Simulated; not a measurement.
Ta3O7F, pressure series

Start from Ta3O7F (space group Cmmm, No. 65; a cell from a computed database, its experimental status unchecked).

```
CELL_PARAMETERS angstrom
      3.22079    -5.34138     0.00000
      3.22079     5.34138     0.00000
      0.00000     0.00000     3.84502
ATOMIC_POSITIONS crystal
  Ta 0.00000 0.00000 0.00000
  Ta 0.69811 0.30189 0.00000
  Ta 0.30189 0.69811 0.00000
  O  0.33791 0.04550 0.00000
  O  0.66209 0.95450 0.00000
  O  0.04550 0.33791 0.00000
  O  0.95450 0.66209 0.00000
  O  0.00000 0.00000 0.50000
  O  0.68544 0.31456 0.50000
  O  0.31456 0.68544 0.50000
  F  0.50000 0.50000 0.00000
```

Cell and atoms are relaxed at each pressure.

All numbers come from an electronic-structure code, PBEsol, PAW, cutoff 420 eV, spin-orbit coupling left out.

```csv
change,band gap,smallest direct gap,gap character
base,2.27 eV,2.91 eV,"indirect, T → S"
pressure −2 GPa,2.26 eV,2.89 eV,"indirect, T → S"
pressure −1 GPa,2.27 eV,…,"indirect, T → S"
pressure 1.8 GPa,2.29 eV,2.93 eV,"indirect, T → S"
pressure 4.2 GPa,2.31 eV,2.96 eV,"indirect, T → S"
pressure 9 GPa,2.35 eV,3.01 eV,"indirect, T → S"
pressure 18 GPa,2.41 eV,3.04 eV,"indirect, T → S"
pressure 30 GPa,2.50 eV,3.00 eV,"indirect, T → S"
pressure 45 GPa,2.59 eV,2.93 eV,"indirect, T → S"
pressure 60 GPa,2.67 eV,2.85 eV,"indirect, R → S"
```

Q: Some entries are withheld; estimate them.

A: 
- pressure −1 GPa, smallest direct gap: 2.90 eV

Spin-orbit coupling, missing from the scalar runs, can matter with Ta. Load acts through the strain it causes; cell and atoms are relaxed under it. No phonon test of stability was made. No other phases were tried under pressure.
